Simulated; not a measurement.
**PbTiO3, pressure series**

Consider PbTiO$_{3}$ (space group P4mm, No. 99).

```cif
data_O3PbTi
_chemical_formula_sum 'Ti1 Pb1 O3'
_space_group_name_H-M_alt 'P4mm'
_space_group_IT_number 99
_space_group_name_Hall 'P 4 -2'
_cell_length_a 3.83905
_cell_length_b 3.83905
_cell_length_c 4.78148
_cell_angle_alpha 90.000
_cell_angle_beta 90.000
_cell_angle_gamma 90.000
loop_
_atom_site_label
_atom_site_type_symbol
_atom_site_symmetry_multiplicity
_atom_site_Wyckoff_symbol
_atom_site_fract_x
_atom_site_fract_y
_atom_site_fract_z
_atom_site_occupancy
Ti1 Ti 1 b 0.50000 0.50000 0.48107 1
Pb1 Pb 1 a 0.00000 0.00000 0.04008 1
O1 O 1 b 0.50000 0.50000 0.84497 1
O2 O 2 c 0.00000 0.50000 0.36994 1
```

Cell and atoms are relaxed at each pressure.

Computed with PBE (PAW; 420 eV plane waves; no spin-orbit coupling).

Notes on the quantities. enthalpy: H = E + PV relative to the base's energy.

```
variant           band gap  smallest direct gap       enthalpy  lattice parameter a
----------------  --------  -------------------  -------------  -------------------
base               1.97 eV              2.89 eV              –              3.839 Å
pressure −2 GPa    2.08 eV              2.85 eV  -0.18 eV/atom              3.847 Å
pressure −1 GPa    2.02 eV              2.87 eV  -0.09 eV/atom              3.841 Å
pressure 3 GPa     1.83 eV              2.62 eV  +0.26 eV/atom              3.866 Å
pressure 7 GPa     1.70 eV              1.97 eV  +0.57 eV/atom              3.891 Å
pressure 15 GPa    1.59 eV              1.67 eV  +1.17 eV/atom              3.860 Å
pressure 30 GPa    1.44 eV                    –  +2.22 eV/atom              3.797 Å
pressure 50 GPa    1.27 eV                    –  +3.55 eV/atom                    –
pressure 75 GPa    1.07 eV              1.07 eV  +5.11 eV/atom              3.646 Å
pressure 100 GPa   0.86 eV              0.88 eV  +6.59 eV/atom              3.576 Å
```

From pressure 15 GPa on, the axis ratios lie over 15 % from the base's, so the cell there is far from its starting form. With Pb present, leaving out spin-orbit coupling can change the band edges. Load acts through the strain it causes; cell and atoms are relaxed under it. Whether these cells are dynamically stable was not tested. Competing high-pressure phases were not computed. The final runs are not spin-polarised. Along this pressure series the structure jumps between pressure 30 GPa and pressure 50 GPa; cells beyond that are another form of it.
